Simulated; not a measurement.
This concerns the formation energy of K2SiH6 (Fm-3m) from the elements. Reaction: Si (diamond) + 2 K (bcc) + 3 H2 (gas) → K2SiH6 (Fm-3m). The sign is products less reactants. The value is per atom of the solid.

K2SiH6 (Fm-3m), 9 atoms in the cell; this is a structure built by hand that this text hasn't matched to a measured one, k-point mesh 8×8×8 on the run's own vectors.
```xyz
9
Lattice="0.0000 3.9300 3.9300 3.9300 0.0000 3.9300 3.9300 3.9300 0.0000" Properties=species:S:1:pos:R:3 pbc="T T T"
K      5.8949     5.8949     5.8949
K      1.9650     1.9650     1.9650
Si     0.0000     0.0000     0.0000
H      3.9300     1.6168     3.9300
H      3.9300     6.2431     3.9300
H      1.6168     3.9300     3.9300
H      6.2431     3.9300     3.9300
H      3.9300     3.9300     6.2431
H      3.9300     3.9300     1.6168
```

Si (diamond, Fd-3m), 2 atoms in the cell, k-point mesh 10×10×10 on the run's own vectors. Conventional cell: a = b = c = 5.4700 Å, α = β = γ = 90.00°.

K (bcc, Im-3m), 1 atom in the cell, k-point mesh 16×16×16 on the run's own vectors. Conventional cell: a = b = c = 5.2793 Å, α = β = γ = 90.00°.

An isolated H2 molecule (singlet) in a box of 11 × 11 × 13 Å.

Plane-wave PAW calculations with the program, its default PAW set, cutoff 420 eV, 500 eV for r2SCAN. The structures are at rest with PBE; other levels are single points on them. HSE06 runs on coarser k-point meshes, mended by the PBE difference between the two meshes. Some cells are metallic or hold partly filled levels, where a hybrid on a coarse mesh is less sure. Neutral cells; Fermi-Dirac smearing of at most 0.10 eV in the solids, energies taken to zero width. The lattices are those relaxed with PBE, so at other levels the solids can be strained, which adds to the spread. A dispersion term (D3(BJ), or D4 for r2SCAN) was computed beside these levels and is taken off wherever the name lacks it. No zero-point or thermal terms. The structures are the rest points that the relaxations reached, not proven lowest.

**Question.** Predict the value from r2SCAN.

**Answer.** -0.25 eV/atom, for Si (diamond) + 2 K (bcc) + 3 H2 (gas) → K2SiH6 (Fm-3m).

**Question.** How does the value move with the functional?

**Answer.** 
```tsv
Level	value (eV/atom)	less r2SCAN
HSE06	-0.20	0.05
```

The levels span 0.05 eV/atom, from r2SCAN (-0.25) to HSE06 (-0.20).
